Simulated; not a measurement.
## ZnSiP2: response to strain

The parent structure is ZnSiP2 in the chalcopyrite structure (space group I-42d, No. 122; a = 5.353 Å, c = 10.445 Å). Axes: x, y, z lie along a, b, c of the conventional cell.

Strains are applied to the cell and any free atomic positions relax.

The values are results of PBEsol/PAW, no spin-orbit coupling, not measurements.

Notes on the quantities. energy relative to the base: free energy F.

```csv
uniaxial strain ε_xx (%),energy relative to the base (meV/atom)
-3,7.8
-2.25,4.3
-1.5,1.9
-0.75,?
0,0.0
```

### Question
Fit ΔE = Aε² + Bε³ (ε in %) to the rows shown and predict the withheld row.

### Answer
Least squares on the printed values gives A = 0.809 and B = -0.019 meV/atom (largest residual 0.0 meV/atom); this predicts 0.5 meV/atom, and the run gives 0.5 meV/atom, in agreement.

No phonon test of stability was made.
